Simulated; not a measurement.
# One system, several functionals: CsCl (B2 (CsCl type)), {100} plane, cut in the gap of 2.10 Å between Cl and Cs layers, slip along <110>

Plane waves (420 eV; r2SCAN 500 eV), PAW. Every level runs on PBE's geometry and lattice, references too; where a level's own lattice differs, its energies carry a bias. One fault in a tilted cell, atoms relaxed along the normal alone, height held. The relaxation kept the symmetry of its start, so a lower minimum of less symmetry isn't excluded. Γ-centred 6×6×2 mesh, Fermi-Dirac smearing of 0.05 eV. Spin-orbit coupling is left out.

```json
[
 {"level": "LDA", "highest fault energy of the shifts 1/6, 1/3, 1/2 and 2/3 (J/m²)": "[?]", "pressure of the bulk reference at PBE's lattice (GPa)": "-2.7", "cost of a single point against PBEsol's (rough)": "1"},
 {"level": "PBEsol", "highest fault energy of the shifts 1/6, 1/3, 1/2 and 2/3 (J/m²)": "0.24", "pressure of the bulk reference at PBE's lattice (GPa)": "-1.4", "cost of a single point against PBEsol's (rough)": "1"},
 {"level": "PBE", "highest fault energy of the shifts 1/6, 1/3, 1/2 and 2/3 (J/m²)": "0.35", "pressure of the bulk reference at PBE's lattice (GPa)": "0.0", "cost of a single point against PBEsol's (rough)": "like PBEsol"},
 {"level": "r2SCAN", "highest fault energy of the shifts 1/6, 1/3, 1/2 and 2/3 (J/m²)": "[?]", "pressure of the bulk reference at PBE's lattice (GPa)": "[?]", "cost of a single point against PBEsol's (rough)": "2"}
]
```

### Question
Fill in the missing entries.

### Answer

- LDA, highest fault energy of the shifts 1/6, 1/3, 1/2 and 2/3 (J/m²): 0.17
- r2SCAN, highest fault energy of the shifts 1/6, 1/3, 1/2 and 2/3 (J/m²): 0.40
- r2SCAN, pressure of the bulk reference at PBE's lattice (GPa): -0.8
